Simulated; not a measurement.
# Sb₂O₃ (Fd-3m, No. 227): band gap by level of theory

No measured value is used here.

| level (code) | value (eV) | cell (Å³/atom) |
|---|---|---|
| LDA | 2.76 | 15.92 |
| PBEsol | 2.97 | 16.92 |
| r²SCAN-D4 | 3.53 | 17.31 |
| r²SCAN+rVV10 | 3.40 | 17.07 |
| HSE06 | 4.34 | 18.03 |
| PBE0 | 5.05 | 18.03 |
| G0W0@PBEsol+SOC | 4.34 ± 0.005 | 17.17 |

Computed values are for a static lattice. Spin–orbit coupling is included only where a level's name says +SOC; with heavier elements it mostly lowers gaps and can invert bands.  A ± on a computed value is a rough bar: the spread of its extrapolation, a floor set from checks against published values, or a statistical error. LDA, PBEsol, r²SCAN-D4, r²SCAN+rVV10, HSE06, PBE0: the gap is read on the k mesh or supercell of the run alone and can be too large. LDA, PBEsol, r²SCAN-D4, r²SCAN+rVV10: the relaxation could not lower the start's symmetry, so the cell can be a saddle point above a distorted one. Values are at the level's own relaxed cell; HSE06 at the r²SCAN cell; PBE0 at the r²SCAN cell; G0W0@PBEsol+SOC at a fixed cell, not relaxed at this level and not confirmed as the measured one. K meshes differ between the levels. The program's density-functional and Hartree–Fock values are scalar-relativistic unless marked +SOC, with PAW data made under PBE.

The program is a first-principles code.
